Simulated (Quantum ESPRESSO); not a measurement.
Quantum ESPRESSO run on GaN (Fm-3m, 2 atoms in the cell): self-consistent single point.

Level of theory: LDA (PZ), GBRV 1.5 ultrasoft (LDA) pseudopotentials (plane waves; Quantum ESPRESSO).

```
GaN
1.0
   -2.13524     0.00000     2.13524
    0.00000     2.13524     2.13524
   -2.13524     2.13524     0.00000
Ga N
1 1
Direct
  0.00000   0.00000   0.00000
  0.50000   0.50000   0.50000
```

Reference input (self-consistent single point, DFT, PBEsol, plane waves, GBRV 1.5 ultrasoft (PBESOL) pseudopotentials): ecutwfc = 50 Ry; ecutrho = 250 Ry; occupations = smearing; smearing = fermi-dirac; degauss = 0.0036749 Ry; potentials = {Ga: ga_pbesol_v1.4.uspp.F.UPF, N: n_pbesol_v1.2.uspp.F.UPF}; K_POINTS = automatic 9 9 9 0 0 0; conv_thr = 1e-10 Ry; mixing_beta = 0.7. This run's input differs from it in these lines:

```diff
@@ -24,4 +24,4 @@
 ATOMIC_SPECIES
-Ga    69.7230  ga_pbesol_v1.4.uspp.F.UPF
-N     14.0070  n_pbesol_v1.2.uspp.F.UPF
+Ga    69.7230  ga_lda_v1.4.uspp.F.UPF
+N     14.0070  n_lda_v1.2.uspp.F.UPF
 ATOMIC_POSITIONS {crystal}
```

Log, with long lists cut:

```
     Self-consistent Calculation

     iteration #  1     ecut=    50.00 Ry     beta= 0.70

     total energy              =    -432.28319939 Ry
     estimated scf accuracy    <       4.84917276 Ry

     iteration #  2     ecut=    50.00 Ry     beta= 0.70

     total energy              =    -434.26558677 Ry
     estimated scf accuracy    <       5.28538806 Ry

     iteration #  3     ecut=    50.00 Ry     beta= 0.70

     total energy              =    -435.14215046 Ry
     estimated scf accuracy    <       0.21259703 Ry

   [... 5 blocks of this kind left out ...]

     iteration #  9     ecut=    50.00 Ry     beta= 0.70

     total energy              =    -435.14917727 Ry
     estimated scf accuracy    <          1.3E-10 Ry

     iteration # 10     ecut=    50.00 Ry     beta= 0.70
     End of self-consistent calculation

     the Fermi energy is    13.9245 ev

!    total energy              =    -435.14917727 Ry
     estimated scf accuracy    <          7.3E-11 Ry
     smearing contrib. (-TS)   =      -0.00001845 Ry
     internal energy E=F+TS    =    -435.14915881 Ry

     convergence has been achieved in  10 iterations

     Forces acting on atoms (cartesian axes, Ry/au):

     atom    1 type  1   force =     0.00000000    0.00000000    0.00000000
     atom    2 type  2   force =    -0.00000000    0.00000000   -0.00000000

     Total force =     0.000000     Total SCF correction =     0.000000

          total   stress  (Ry/bohr**3)                   (kbar)     P=     -131.72
  -0.00089543   0.00000000   0.00000000         -131.72        0.00        0.00
   0.00000000  -0.00089543  -0.00000000            0.00     -131.72       -0.00
   0.00000000  -0.00000000  -0.00089543            0.00       -0.00     -131.72

   JOB DONE.
```

The run converged in 10 iterations. Against the reference run the pressure goes from -7.45 to -13.17 GPa and the gap on the mesh goes from 0.574 to 0.440 eV.

The starting cell comes from a database of computed structures (which also holds hypothetical and non-ambient phases and stackings), without a prior relaxation at this level. With a pressure of about -13 GPa the cell is away from its equilibrium volume at this level.
